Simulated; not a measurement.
Short convergence ladders for Sn (I4_1/amd, 2 atoms in the cell)

```
CELL_PARAMETERS angstrom
     -2.92374     2.92374     1.59477
      2.92374    -2.92374     1.59477
      2.92374     2.92374    -1.59477
ATOMIC_POSITIONS crystal
  Sn 0.25000 0.75000 0.50000
  Sn 0.00000 0.00000 0.00000
```

Base method: PBE, PAW files (plane waves).

Base settings: basis.ecutwfc = 420 eV; kpoints.mp_grid.grid = 12 12 12; hamiltonian.xc = pbe; hamiltonian.pseudopotentials = {kind: paw} (the program's default PAW files); scf.occupations.method = gaussian; scf.occupations.width = 0.1 eV.

The count of work is k-points × plane waves × bands × iterations; it is no time. 

**The force threshold of a relaxation**

On Sn (Imma, 2 atoms in the cell): one atom moved by 0.15 angstrom.

In this ladder: relax = atoms.

The mesh stays at the base's, so the ladder's end is converged at best in this setting alone.

Only quantities that move along the ladder and can be compared are tabulated.

| relax.f_tol | free energy less the last step's (meV/atom) | largest force left (eV/Å) | relaxation steps |
|---|---|---|---|
| 0.2 eV/Å | 2.22 | 0.0609 | 2 |
| 0.1 eV/Å | 2.22 | 0.0609 | 2 |
| 0.05 eV/Å | 0.85 | 0.0372 | 2 |
| 0.03 eV/Å | 0.01 | 0.0042 | 3 |
| 0.02 eV/Å | 0.01 | 0.0043 | 3 |
| 0.01 eV/Å | 0.01 | 0.0043 | 3 |
| 0.005 eV/Å | 0.00 | 0.0003 | 5 |
| 0.002 eV/Å | 0.00 | 0.0003 | 4 |
| 0.001 eV/Å | 0.00 | 0.0003 | 4 |

Coarsest relax.f_tol that holds the largest force left within 0.01 eV/Å of the last step, with all finer ones: 0.03 eV/Å; the step before is off by 0.037 eV/Å.

Coarsest relax.f_tol that holds the free energy within 0.2 meV/atom of the last step, with all finer ones: 0.03 eV/Å; the step before is off by 0.85 meV/atom.

Two neighbours can agree and both be off: 0.2 eV/Å and 0.1 eV/Å differ by 0.00 meV/atom in the free energy, yet lie about 2.2 meV/atom from the last step.

**The size of a vacancy's supercell**

On Sn (I4_1/amd, 4 atoms in the cell), and larger cells.

Steps: 2 x 1 x 1 supercell, one Sn atom taken out, nothing relaxed; 2 x 2 x 1 supercell, one Sn atom taken out, nothing relaxed; and so on, with the mesh thinned in proportion.

Only quantities that move along the ladder and can be compared are tabulated.

| atoms | unrelaxed vacancy energy (eV) | count of work / last |
|---|---|---|
| 4 | 0.824 | 0.45 |
| 8 | 0.796 | 0.97 |
| 16 | 0.861 | 1.0 |

Smallest size that holds the unrelaxed vacancy energy within 0.05 eV: not settled: the last two steps still differ by 0.065 eV, over half the tolerance, so the ladder does not show it.

On the base run: the starting cell has typed, rounded lattice constants, without a prior relaxation at this level. Its lattice was rescaled by up to half a per cent.

Left out of this page: 2 runs of the series stopped by limits of time or memory.

Keys are those of the program.
